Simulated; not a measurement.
Al (fcc), Σ5 (001) twist. One Mg atom replaces one Al atom in a bicrystal of 47 atoms (one solute to 41 Å² of one boundary, a high coverage); atoms relaxed, cell held. Energies count from the site farthest from both boundaries, which lies only 5.0 Å away; negative means that the solute is drawn to the site. The cell is neutral. k-points: Γ-centred 5×5×2 mesh; occupations: Fermi-Dirac, 0.10 eV; spin polarisation not allowed. Spin-orbit coupling is left out.

Sites tried, by distance from the nearest boundary plane (Å): 0.67, 1.04, 1.05, 1.12.

Does Mg segregate by PBE, and with what energy at each site?

0.67 Å: -0.36 eV; 1.04 Å: -0.41 eV; 1.05 Å: -0.20 eV; 1.12 Å: -0.20 eV. The most favoured site tried binds it by 0.41 eV.
